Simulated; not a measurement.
Base system: SnSe2 in the CdI2 type structure (space group P-3m1, No. 164; layered, stacked along the Cartesian z axis).

```
SnSe2
1.0
    3.82584     0.00000     0.00000
   -1.91292     3.31327     0.00000
    0.00000     0.00000     6.23092
Sn Se
1 2
Direct
  0.00000   0.00000   0.00000
  0.33333   0.66667   0.25294
  0.66667   0.33333   0.74706
```

The values are results of r2SCAN+rVV10/PAW, no spin-orbit coupling, not measurements.

Base values:

The gap character comes out as indirect, K–Γ (71 % along) → k = (0, 0.444, 0.300) in the run's primitive reciprocal basis. The gap between the host's bands comes out as 0.92 eV.

Perturbation: hole doping at 7.0×10^21 cm⁻³ (0.553 per cell), with a uniform compensating background at fixed cell and a 300 K Fermi–Dirac width.

Problem. Predict the new gap character.

Solution. The gap between the host's bands stays indirect. The edges are found at k = (0, 0.167, -0.100) → k = (0, 0.444, 0.400) in the run's primitive reciprocal basis, but these are points of an 18×18×10 mesh, so small shifts of the edges' positions are not resolved.

Problem. How does this affect the largest internal atomic displacement?

Solution. The largest internal atomic displacement amounts to 0.033 Å.

Problem. Predict the new Fermi level from band edge.

Solution. The Fermi level relative to the doped band's edge (positive inside the band; to 0.05 eV) amounts to +0.25 eV.

Problem. What does the calculation give for the gap between the host's bands after the change?

Solution. The gap between the host's bands stays nearly the same (0.92 eV → 0.94 eV). The difference is no larger than the error from the k-mesh: the undoped crystal itself gives 0.94 eV on a 10×10×6 mesh and 0.92 eV on the 18×18×10 mesh used here.

Charged cell with a jellium background: band edges are those of the host's band count, energies are not comparable with the neutral cell, and many-body gap narrowing is missing. No phonon test of stability was made.
